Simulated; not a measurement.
A periodic model of liquid or glassy (it is in mid-quench) Hf$_{16}$O$_{32}$: The frame is taken from the quench, at a set temperature of 1485 K (mean kinetic temperature of the ramp that ends there 1701 K), run with the CHGNet potential and a short-range wall. O atoms were pushed apart under 1.9 Å during the dynamics, to hinder bonds among them. The volume is set by the preparation, not predicted. It is a model cell: composition and starting density were chosen by hand, and all elements were melted together. The stretch lasted under a few ps.

```
HfO2
1.0
    8.74644     0.00000     0.00000
    0.00000     8.74644     0.00000
    0.00000     0.00000     8.74644
Hf O
16 32
Direct
  0.75900   0.55348   0.40580
  0.69184   0.89628   0.37649
  0.46348   0.10792   0.73972
  0.59298   0.73423   0.98016
  0.97654   0.44972   0.89563
  0.31372   0.94826   0.08328
  0.41471   0.76251   0.56424
  0.19699   0.60494   0.25969
  0.85763   0.74991   0.71965
  0.08215   0.08285   0.77906
  0.08704   0.93288   0.41339
  0.63350   0.28542   0.07020
  0.15675   0.48306   0.56808
  0.53833   0.45767   0.73061
  0.88496   0.98450   0.06156
  0.35318   0.20701   0.35224
  0.03841   0.81467   0.22750
  0.38334   0.23778   0.12376
  0.96081   0.97445   0.62277
  0.50705   0.49822   0.95620
  0.66836   0.08232   0.17014
  0.87596   0.03155   0.35107
  0.76081   0.91498   0.88835
  0.27765   0.17399   0.85198
  0.18866   0.73013   0.48549
  0.58701   0.01299   0.54138
  0.33839   0.56703   0.69567
  0.73199   0.48354   0.59680
  0.32221   0.73621   0.13453
  0.32609   0.96100   0.34304
  0.62170   0.24742   0.83581
  0.82824   0.76550   0.50190
  0.99120   0.54747   0.39185
  0.74406   0.42239   0.20667
  0.46199   0.93192   0.92924
  0.43664   0.28889   0.60162
  0.08446   0.92973   0.97066
  0.56833   0.67767   0.41418
  0.29270   0.42216   0.39613
  0.58059   0.71755   0.74104
  0.15724   0.15316   0.41479
  0.02871   0.60857   0.74108
  0.07693   0.52312   0.08757
  0.04071   0.33108   0.71398
  0.81633   0.60039   0.90870
  0.27093   0.94893   0.68776
  0.67250   0.77250   0.17713
  0.93351   0.17460   0.94056
```

These are PBE, scalar-relativistic without spin-orbit coupling (plane waves to 420 eV, PAW) values and carry that method's errors. Sampling: one k-point at (1/4, 1/4, 1/4); Fermi-Dirac width 0.1 eV; no spin polarisation.

What static pressure (without the ions' kinetic part) does the frame have on this sampling and cutoff?

2.31 GPa

Which atoms bear the largest forces, and how large is the r.m.s. force component?

Hf1 (6.28 eV/Å along [0.45, -0.12, -0.88]), Hf8 (4.63 eV/Å along [-0.87, -0.03, -0.48]), Hf2 (4.62 eV/Å along [0.18, 0.93, -0.33]), O28 (4.60 eV/Å along [-0.14, -0.42, 0.90]), Hf6 (4.03 eV/Å along [-0.87, 0.46, 0.19]), Hf7 (3.59 eV/Å along [-0.48, 0.60, 0.64]), Hf13 (3.56 eV/Å along [-0.78, -0.12, 0.61]), Hf5 (3.36 eV/Å along [0.15, -0.14, 0.98]). The r.m.s. component is 1.58 eV/Å.
